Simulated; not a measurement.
System: Ti-vacancy pair (Ti on one host Nb site, one Nb site vacant) in bcc Nb (neutral cell). The step: one Nb atom jumps into the vacancy from a nearby Nb site (Ti-vacancy distance between ideal sites 2.87 → 3.31 Å); the atom moves 2.69 Å along (0.47, 0.47, -0.47) of the unit cell; the moving atom starts with neighbours Nb at 2.77, Nb at 2.81, 3 Nb at 2.89, Nb at 2.89, Nb at 2.93, 2 Nb at 3.25, 2 Nb at 3.34; the Ti at 3.21 Å and its periodic image at 3.42 Å (the cell is only two unit cells thick in this direction) and ends with 2 Nb at 2.86, 2 Nb at 2.87, Nb at 2.89, Nb at 2.97, 3 Nb at 3.19, 2 Nb at 3.37, Nb at 3.43; Ti at 2.83 Å. DFT values are from the program (plane-wave PAW, 420 eV unless said) in a cell of 36 host sites, spin-restricted, static, with no finite-size correction. Barriers on the 2×2×3 mesh are not converged with k-points, as the two PBE rows show. Forms of the defect that were not tried may lie lower. For the PBE band: the saddle point's order was not checked, and it lies on a symmetry element of the cell, where a band can be held.

| Level | Forward barrier (eV) | Cost of the band or of the saddle's single point |
|---|---|---|
| CHGNet universal potential (has no charge state), its own band | 0.37 | - |
| PBE, a 2×2×3 k-point mesh shifted by half a step, band relaxed | 0.50 | roughly 50 core-minutes |
| PBE, a 3×3×4 k-point mesh shifted by half a step, same geometries | 0.62 | roughly 4 core-minutes |
| r2SCAN at 500 eV, a 2×2×3 k-point mesh shifted by half a step, same geometries | [?] | roughly 4 core-minutes |

Problem. Some entries are withheld; supply them.

Solution. 
- r2SCAN at 500 eV, a 2×2×3 k-point mesh shifted by half a step, same geometries, Forward barrier (eV): 0.49

The program is a code for electronic structure.
